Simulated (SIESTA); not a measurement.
Input and output of a self-consistent single point for Mg₂Si (Fm-3m, 3 atoms in the cell) (SIESTA)

Method: LDA PW92, numerical atomic orbitals DZP, PseudoDojo LDA standard norm-conserving potentials (rewritten from UPF to PSML) run with SIESTA.

The input file:

```
# files in the folder: Mg.psml Si.psml (PseudoDojo LDA standard)
SystemName  Mg2Si
SystemLabel siesta

NumberOfAtoms                3
NumberOfSpecies              2
%block ChemicalSpeciesLabel
  1 12 Mg
  2 14 Si
%endblock ChemicalSpeciesLabel
LatticeConstant              1.0 Ang
%block LatticeVectors
     0.000000000    3.165475000    3.165475000
     3.165475000    0.000000000    3.165475000
     3.165475000    3.165475000    0.000000000
%endblock LatticeVectors
AtomicCoordinatesFormat      Ang
%block AtomicCoordinatesAndAtomicSpecies
     1.582737500    1.582737500    1.582737500  1
     4.748212500    4.748212500    4.748212500  1
     0.000000000    0.000000000    0.000000000  2
%endblock AtomicCoordinatesAndAtomicSpecies

XC.functional                LDA
XC.authors                   PW92
PAO.BasisSize                DZP
PAO.EnergyShift              0.005 Ry
MeshCutoff                   350 Ry
%block kgrid.MonkhorstPack
    7   0   0  0.0
    0   7   0  0.0
    0   0   7  0.0
%endblock kgrid.MonkhorstPack
OccupationFunction           FD
ElectronicTemperature        10.0 meV

MaxSCFIterations             150
SCF.Mixer.Method             Pulay
SCF.Mixer.Weight             0.2
SCF.Mixer.History            8
SCF.DM.Tolerance             1.0E-04
Diag.ParallelOverK           true
WriteForces                  true
```

Output, abridged:

```
reinit: Reading from file input.fdf

reinit: System Name: Mg2Si
reinit: System Label: siesta

coor:   Atomic-coordinates input format  =     Cartesian coordinates
coor:                                          (in Angstroms)

siesta: Atomic coordinates (Bohr) and species
siesta:      2.99094   2.99094   2.99094  1        1
siesta:      8.97282   8.97282   8.97282  1        2
siesta:      0.00000   0.00000   0.00000  2        3

siesta: System type = bulk

initatomlists: Number of atoms, orbitals, and projectors:      3    31    34

siesta: ******************** Simulation parameters ****************************
redata: Spin configuration                          = none
redata: Time-Reversal Symmetry                      = T
redata: Number of Atomic Species                    =        2
redata: Mesh Cutoff                                 =   350.0000 Ry
redata: Net charge of the system                    =     0.0000 |e|
redata: Min. number of SCF Iter                     =        0
redata: Max. number of SCF Iter                     =      150
redata: SCF convergence failure will abort job
redata: SCF mix quantity                            = Hamiltonian
redata: Mix DM or H after convergence               =   F
redata: Recompute H after scf cycle                 =   F
redata: Mix DM in first SCF step                    =   T
redata: No kicks to SCF
redata: DM Mixing Weight for Kicks                  =     0.5000
redata: Require Harris convergence for SCF          =   F
redata: Harris energy tolerance for SCF             =     0.000100 eV
redata: Require DM convergence for SCF              =   T
redata: DM tolerance for SCF                        =     0.000100
redata: Require EDM convergence for SCF             =   F
redata: EDM tolerance for SCF                       =     0.001000 eV
redata: Require H convergence for SCF               =   T
redata: Hamiltonian tolerance for SCF               =     0.001000 eV
redata: Require (free) Energy convergence for SCF   =   F
redata: (free) Energy tolerance for SCF             =     0.000100 eV
redata: Using DFT-D3 dispersion                     =   F
redata: Using Saved Data (generic)                  =   F
redata: Method of Calculation                       = Diagonalization
redata: Electronic Temperature                      =   116.0452 K
redata: Number of TDED substeps                     =        3
redata: Dynamics option                             = Single-point calculation
redata: Save all siesta data in one NC              =   F
redata: ***********************************************************************

%block SCF.Mixers
  Pulay
%endblock SCF.Mixers

%block SCF.Mixer.Pulay
  # Mixing method
  method pulay
  variant stable

  # Mixing options
  weight 0.2000
  weight.linear 0.2000
  history 8
%endblock SCF.Mixer.Pulay

DM_history_depth set to one: no extrapolation allowed by default for geometry relaxation
Size of DM history Fstack: 1
Total number of electrons:    24.000000
Total ionic charge:    24.000000

* ProcessorY, Blocksize:    1  32

* Orbital distribution balance (max,min):    31    31

 Kpoints in:          196 . Kpoints trimmed:          172

siesta: k-grid: Number of k-points = 172
siesta: k-points from Monkhorst-Pack grid
siesta: k-cutoff (effective) =    15.668 Ang
siesta: k-point supercell and displacements
siesta: k-grid:     7     0     0      0.000
siesta: k-grid:     0     7     0      0.000
siesta: k-grid:     0     0     7      0.000

diag: Algorithm                                     = D&C
diag: Parallel over k                               =   F
diag: Use parallel 2D distribution                  =   F
diag: Parallel block-size                           = 32
diag: Parallel distribution                         =     1 x     1
diag: Used triangular part                          = Lower
diag: Absolute tolerance                            =  0.100E-15
diag: Orthogonalization factor                      =  0.100E-05
diag: Memory factor                                 =  1.0000

superc: Internal auxiliary supercell:     5 x     5 x     5  =     125
superc: Number of atoms, orbitals, and projectors:    375   3875   4250

                        Single-point calculation

superc: Internal auxiliary supercell:     5 x     5 x     5  =     125
superc: Number of atoms, orbitals, and projectors:    375   3875   4250

outcell: Unit cell vectors (Ang):
        0.000000    3.165475    3.165475
        3.165475    0.000000    3.165475
        3.165475    3.165475    0.000000

outcell: Cell vector modules (Ang)   :    4.476658    4.476658    4.476658
outcell: Cell angles (23,13,12) (deg):     60.0000     60.0000     60.0000
outcell: Cell volume (Ang**3)        :     63.4376
new_DM -- step:     1
Initializing Density Matrix...

Attempting to read DM from file... Failed...
DM filled with atomic data:

InitMesh: MESH = 48 x 48 x 48 = 110592
InitMesh: Mesh cutoff (required, used) =   350.000   476.615 Ry

stepf: Fermi-Dirac step function

        iscf     Eharris(eV)        E_KS(eV)     FreeEng(eV)     dDmax    Ef(eV) dHmax(eV)
   scf:    1    -3328.986501    -3339.933801    -3339.933801  1.500900 -4.262544  4.509659
   scf:    2    -3340.987630    -3340.499087    -3340.499087  0.087685 -4.097858  3.189908
   scf:    3    -3340.896323    -3340.793216    -3340.793541  0.215127 -3.938404  0.759093
   scf:    4    -3340.809377    -3340.803269    -3340.803491  0.025507 -4.033739  0.048656
   scf:    5    -3340.803239    -3340.803263    -3340.803523  0.007732 -4.034923  0.002795
   scf:    6    -3340.803269    -3340.803270    -3340.803513  0.003989 -4.036399  0.011104
   scf:    7    -3340.803247    -3340.803262    -3340.803524  0.003624 -4.035268  0.001332
   scf:    8    -3340.803265    -3340.803263    -3340.803524  0.000283 -4.035326  0.000469
mix: Pulay -- inversion failed, > SVD [rank/size] 4 / 7
   scf:    9    -3340.803265    -3340.803264    -3340.803524  0.000149 -4.035376  0.000048
mix: Pulay -- inversion failed, > SVD [rank/size] 3 / 7
   scf:   10    -3340.803264    -3340.803264    -3340.803524  0.000016 -4.035371  0.000008

SCF Convergence by DM+H criterion
max |DM_out - DM_in|         :     0.0000162511
max |H_out - H_in|      (eV) :     0.0000078137
SCF cycle converged after 10 iterations

Using DM_out to compute the final energy and forces

siesta: E_KS(eV) =            -3340.8033

siesta: E_KS - E_eggbox =     -3340.8033

siesta: Atomic forces (eV/Ang):
     1   -0.000000   -0.000000    0.000000
     2    0.000000    0.000000    0.000000
     3    0.000000    0.000000   -0.000000
   Tot   -0.000000   -0.000000    0.000000
   Max    0.000000
   Res    0.000000    sqrt( Sum f_i^2 / 3N )
   Max    0.000000    constrained

Stress tensor Voigt[x,y,z,yz,xz,xy] (kbar):       -7.10       -7.10       -7.10       -0.00       -0.00       -0.00
(Free)E + p*V (eV/cell)    -3340.5226
Target enthalpy (eV/cell)    -3340.8035

siesta: Program's energy decomposition (eV):
siesta: Ebs     =      -960.815014
siesta: Eions   =      4161.698838
siesta: Ena     =       355.571382
siesta: Ekin    =      1869.837921
siesta: Enl     =      -962.099183
siesta: Eso     =         0.000000
siesta: Edftu   =         0.000000
siesta: DEna    =        15.930035
siesta: DUscf   =         0.985383
siesta: DUext   =         0.000000
siesta: Ex      =      -416.988677
siesta: Ec      =       -42.341286
siesta: Exc     =      -459.329963
siesta: Eharris =     -3340.803264
siesta: Etot    =     -3340.803264
siesta: FreeEng =     -3340.803524

siesta: Stress tensor (static) (eV/Ang**3):
siesta:    -0.004429   -0.000000   -0.000000
siesta:    -0.000000   -0.004429   -0.000000
siesta:    -0.000000   -0.000000   -0.004429

siesta: Cell volume =         63.437588 Ang**3

siesta: Pressure (static):
siesta:                Solid            Molecule  Units
siesta:           0.00004823          0.00004823  Ry/Bohr**3
siesta:           0.00442869          0.00442869  eV/Ang**3
siesta:           7.09553894          7.09553894  kBar
```

The run converged in 10 iterations.

The starting cell has typed, rounded lattice constants, without a prior relaxation at this level. Its lattice was rescaled by up to half a per cent. Values carry the incompleteness of an atom-centred basis.
